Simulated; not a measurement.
## As: pressure series

Take As in the A7 type structure (space group R-3m, No. 166; a = 3.7454 Å, c = 9.7545 Å (hexagonal axes); layered) as the base.

Cell and atoms are relaxed at each pressure.

Method: PBEsol-D3(BJ), scalar-relativistic without spin-orbit coupling.

Candidates:
(a) pressure −2 GPa
(b) pressure 10 GPa
(c) pressure 5 GPa

For the base:

| Item | Value |
|---|---|
| c/a ratio | 2.604 |

Order them by c/a ratio, lowest first.

(b) pressure 10 GPa (2.508), (c) pressure 5 GPa (2.542), (a) pressure −2 GPa (2.645)

Load acts through the strain it causes; cell and atoms are relaxed under it. No phonon test of stability was made. Competing high-pressure phases were not computed.
